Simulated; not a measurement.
Terminations of the (113) surface of diamond, measured from the surface '1 pair of surface atoms bonded, H on every dangling bond'. Atoms come from or go to: H: ½ H2(g). ΔE is the energy of forming the row's surface from that one (negative: more stable at these reservoirs); the vacuum level's shift is aligned on the shared bottom. No zero-point or thermal terms. These are constructed structures in small cells; real faces may alloy, dewet or reconstruct in larger ones, and not all known structures of the face are among them. Slabs of about 12 Å with all that they carry, Fermi-Dirac smearing of 0.025 eV. Bottom of the slabs: built like the top, H on every dangling bond, free. Relaxed from the named starts with such symmetry as they have, on meshes of like density; energies extrapolated to zero smearing; no spin-orbit coupling, no U. Spin-polarised runs, if any, are marked in brackets, and their order is one that fits the cell; the others ran without spin. Where a second, spin-polarised start was run, the lower counts. A dash marks a value that is undefined for that row (no clear gap, or no work function of a gapped slab) or was not read reliably on its mesh.

These are PBE (plane waves to 420 eV, PAW) values and carry that method's errors.

| surface | atoms added per 1x1 | ΔE per 1x1 (eV) | slab gap (eV) | shift of the vacuum level (eV) |
|---|---|---|---|---|
| 1 pair of surface atoms bonded, H on both atoms of one pair (paired C at depth 0.0 Å) alone [spin, 2.0 μB a cell] | -1 H | ___ | 0.40 | 1.31 |
| 1 pair of surface atoms bonded, one H, on a paired C at depth 0.0 Å [spin, 1.0 μB a cell] | -1.5 H | 2.54 | 0.91 | 2.16 |
| 1 pair of surface atoms bonded, one H, on a one-bond C at depth 0.3 Å [spin, 1.0 μB a cell] | -1.5 H | ___ | 0.56 | 2.09 |
| 1 pair of surface atoms bonded, H on 3 of 4 dangling bonds, none on a one-bond C at depth 0.3 Å [spin, 1.0 μB a cell] | -0.5 H | ___ | 1.01 | 0.65 |
| unpaired: 0 pairs of surface atoms bonded, no caps (1 C–C bonds formed) [spin start, no net moment] | -2 H | 2.99 | 1.78 | 3.09 |
| 1 pair of surface atoms bonded, H on all but both atoms of one pair (paired C at depth 0.0 Å) [spin start, no net moment] | -1 H | ___ | 1.45 | 1.20 |
| 1 pair of surface atoms bonded, H on every dangling bond | none | 0.00 | 2.59 | 0.00 |
| 1 pair of surface atoms bonded, H on 3 of 4 dangling bonds, none on a paired C at depth 0.0 Å [spin, 1.0 μB a cell] | -0.5 H | 1.12 | 0.82 | 0.63 |
| 1 pair of surface atoms bonded, no caps | -2 H | 3.00 | 1.79 | 3.10 |

What belongs in the gaps?


- 1 pair of surface atoms bonded, H on both atoms of one pair (paired C at depth 0.0 Å) alone [spin, 2.0 μB a cell], ΔE per 1x1 (eV): 2.03
- 1 pair of surface atoms bonded, one H, on a one-bond C at depth 0.3 Å [spin, 1.0 μB a cell], ΔE per 1x1 (eV): 2.60
- 1 pair of surface atoms bonded, H on 3 of 4 dangling bonds, none on a one-bond C at depth 0.3 Å [spin, 1.0 μB a cell], ΔE per 1x1 (eV): 1.00
- 1 pair of surface atoms bonded, H on all but both atoms of one pair (paired C at depth 0.0 Å) [spin start, no net moment], ΔE per 1x1 (eV): 1.79
